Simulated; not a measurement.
## Effect of uniaxial strain ε_xx = −2.50 % on CuAu

Base system: CuAu (space group P4/mmm, No. 123; a = 2.869 Å, c = 3.645 Å; relaxed with 0.1 eV smearing). Axes: x, y, z lie along a, b, c of the conventional cell.

Now apply this change: uniaxial strain ε_xx = −2.50 %, all other strain components held at zero; the atoms relax in the strained cell.

The values are results of PBE, PAW, 420 eV (no spin-orbit coupling), not measurements. k-mesh 20×20×16 (Γ-centred); smearing 0.1 eV (Fermi–Dirac).

| quantity | base | changed | shift |
|---|---|---|---|
| volume per atom | 15.01 Å³ | 14.63 Å³ | -0.38 Å³ |
| space group | P4/mmm (No. 123) | Pmmm (No. 47) | – |
| shortest interatomic distance | 2.727 Å | 2.709 Å | -0.0187 Å |
| energy relative to the base (free energy F) | 0 meV/atom | +5.5 meV/atom | +5.5 meV/atom |
| pressure (mean of the normal stresses, compression positive) | 0.0 GPa | 3.9 GPa | +3.9 GPa |
| band gap | zero | zero | – |
| stress (xx, yy, zz, yz, xz, xy; compression positive) | – | (5.0, 3.3, 3.5, 0.0, 0.0, 0.0) GPa | – |

Cost of the whole job for the changed cell (relaxation, final SCF and bands): about 70 core-seconds (a rough figure).

Whether these cells are dynamically stable was not tested. All final runs are without spin polarisation.
